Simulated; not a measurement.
The parent structure is ZrB2 (space group P6/mmm, No. 191; a = 3.1714 Å, c = 3.5418 Å; relaxed with 0.1 eV smearing). Axes: x lies along a and z along c of the hexagonal cell.

The values are results of Kohn–Sham DFT with the PBE functional, run with PAW and 420 eV plane waves, no SOC, not measurements.

Strains are applied to the cell and any free atomic positions relax.

One change was made to it. Results:

| quantity | base | after |
|---|---|---|
| shortest interatomic distance | 1.831 Å | 1.831 Å |
| energy relative to the base (free energy F) | 0 meV/atom | +1.0 meV/atom |

Question: Which of these changes matches the shifts?
(A) tensor shear ε_xz = +0.57 %
(B) tensor shear ε_xz = +0.86 %
(C) tensor shear ε_xz = +1.71 %
(D) tensor shear ε_xz = +1.14 %
(E) tensor shear ε_xz = +1.43 %

Answer: A, tensor shear ε_xz = +0.57 %. For comparison, the energy relative to the base in the other runs: tensor shear ε_xz = +1.14 % gives +4.2 meV/atom; tensor shear ε_xz = +1.71 % gives +9.4 meV/atom; tensor shear ε_xz = +0.86 % gives +2.4 meV/atom; tensor shear ε_xz = +1.43 % gives +6.6 meV/atom.

Stability against distortions was not tested. The final runs are not spin-polarised.
